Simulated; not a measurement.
## (ZnSe)15/(ZnTe)5 zinc blende (110) superlattice on ZnTe

A (110) superlattice of 15 layers of ZnSe and 5 of ZnTe (both in the zinc blende type), in-plane lattice that of ZnTe; the cell holds Zn20Se15Te5.

Method: PBE (plane waves to 420 eV, PAW). No spin–orbit coupling; with elements this heavy it can move edges by tenths of an eV. Its k-point mesh 6×4×1, Fermi–Dirac width 0.01 eV.

period: 40.11 Å
in-plane lattice vector: 4.370 Å
PBE gap of the superlattice over the mesh and listed points off it: 0.26 eV

```xyz
40
Lattice="4.3699 0.0000 0.0000 0.0000 6.1800 0.0000 0.0000 0.0000 40.1082" Properties=species:S:1:pos:R:3 pbc="T T T"
Zn     0.0000     0.0865    -0.0172
Se     2.1850     1.5212    -0.0525
Zn     2.1850     3.1504     1.8832
Se     0.0000     4.6258     1.8948
Zn     0.0000     0.0477     3.8416
Se     2.1850     1.5355     3.8276
Zn     2.1850     3.1329     5.7811
Se     0.0000     4.6215     5.7846
Zn     0.0000     0.0418     7.7322
Se     2.1850     1.5294     7.7276
Zn     2.1850     3.1301     9.6762
Se     0.0000     4.6178     9.6772
Zn     0.0000     0.0396    11.6243
Se     2.1850     1.5273    11.6232
Zn     2.1850     3.1291    13.5707
Se     0.0000     4.6169    13.5707
Zn     0.0000     0.0396    15.5170
Se     2.1850     1.5273    15.5182
Zn     2.1850     3.1301    17.4652
Se     0.0000     4.6178    17.4641
Zn     0.0000     0.0418    19.4091
Se     2.1850     1.5294    19.4138
Zn     2.1850     3.1329    21.3603
Se     0.0000     4.6215    21.3567
Zn     0.0000     0.0477    23.2998
Se     2.1850     1.5355    23.3137
Zn     2.1850     3.1504    25.2582
Se     0.0000     4.6258    25.2465
Zn     0.0000     0.0865    27.1585
Se     2.1850     1.5212    27.1939
Zn     2.1850     3.0136    29.2103
Te     0.0000     4.5959    29.2601
Zn     0.0000    -0.0522    31.4488
Te     2.1850     1.5003    31.4315
Zn     2.1850     3.0397    33.6248
Te     0.0000     4.5843    33.6248
Zn     0.0000    -0.0522    35.8008
Te     2.1850     1.5003    35.8180
Zn     2.1850     3.0136    38.0392
Te     0.0000     4.5959    37.9895
```
